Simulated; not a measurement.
Starting geometry of a relaxation of a model of amorphous silicon (Si64), as a machine-learned potential (CHGNet) and a short ab initio anneal left it, thermal displacements included (the thermostat lags, so the frame can be far hotter than the set 300 K). It is a model cell: composition and starting density were chosen by hand, and all elements were melted together.

```
Si
1.0
   10.84036     0.00000     0.00000
    0.00000    10.84036     0.00000
    0.00000     0.00000    10.84036
Si
64
Direct
  0.57534   0.96577   0.52794
  0.85436   0.06217   0.30208
  0.65851   0.47350   0.18208
  0.79468   0.04352   0.50604
  0.74067   0.35253   0.81904
  0.04565   0.13834   0.33655
  0.91533   0.12888   0.89431
  0.36613   0.22564   0.10454
  0.57730   0.91325   0.99462
  0.36754   0.16798   0.75867
  0.36306   0.87598   0.00546
  0.90673   0.49492   0.48954
  0.56602   0.14363   0.66243
  0.34659   0.69549   0.29389
  0.74688   0.18764   0.17003
  0.10848   0.78780   0.35442
  0.60809   0.67322   0.31316
  0.18886   0.34034   0.03000
  0.21765   0.99865   0.33617
  0.12080   0.61338   0.88784
  0.30580   0.48624   0.88968
  0.15258   0.45491   0.22378
  0.13499   0.83647   0.01232
  0.92409   0.88974   0.96173
  0.64037   0.12253   0.96981
  0.35521   0.93672   0.75167
  0.33731   0.47209   0.34451
  0.36873   0.69014   0.74330
  0.58332   0.56643   0.00829
  0.72853   0.82150   0.86928
  0.88490   0.66102   0.19657
  0.37942   0.66254   0.04822
  0.85603   0.88780   0.16969
  0.07592   0.10534   0.56752
  0.16700   0.81109   0.78345
  0.55128   0.80267   0.67886
  0.24609   0.48196   0.67800
  0.90670   0.51567   0.82855
  0.52068   0.98775   0.32325
  0.24766   0.96163   0.55500
  0.83046   0.67872   0.41477
  0.99371   0.38209   0.32674
  0.88521   0.33054   0.97255
  0.12465   0.19392   0.88635
  0.42865   0.46592   0.53870
  0.47132   0.35871   0.22956
  0.47125   0.27536   0.92238
  0.09205   0.65813   0.14708
  0.04078   0.54166   0.65957
  0.89582   0.14868   0.67348
  0.84756   0.35701   0.16970
  0.64017   0.85964   0.18975
  0.80142   0.34892   0.60980
  0.78214   0.62931   0.99557
  0.24616   0.74054   0.55078
  0.58671   0.20134   0.33343
  0.17669   0.26863   0.68829
  0.36755   0.02128   0.18039
  0.59790   0.30001   0.53497
  0.48354   0.68243   0.51008
  0.96923   0.74109   0.68936
  0.71939   0.03483   0.77899
  0.90885   0.85595   0.48814
  0.53666   0.45822   0.84419
```

Computed with PBE, scalar-relativistic without spin-orbit coupling (plane waves to 420 eV, PAW). Sampling: one k-point at (1/4, 1/4, 1/4); Fermi-Dirac width 0.05 eV; no spin polarisation. The cell is held.

Bonds are counted up to Si-Si 2.72 Å.

Task: What does the relaxation do?

Result: The energy falls by 152 meV/atom in 51 steps, and the largest force component goes from 2.54 to 0.015 eV/Å. The calculation finished and met its thresholds. Stress components of up to 3.0 GPa stay. Mean coordination at one set of cut-offs (metal atoms count anions alone where O, N, F or Cl are present): Si 4.06 to 4.16. A later run seeded with moments lost them.

Task: Which 6 atoms move most, and how (Å, apart from the cell's own change and a common shift)?

Result: 
| atom | dx | dy | dz |
|---|---|---|---|
| Si55 | 0.33 | -0.79 | -1.26 |
| Si31 | 0.94 | 0.69 | 0.90 |
| Si49 | 0.96 | 0.23 | -1.02 |
| Si54 | -0.06 | 1.02 | -0.83 |
| Si7 | -1.06 | -0.42 | 0.62 |
| Si45 | 0.59 | 0.01 | 1.11 |
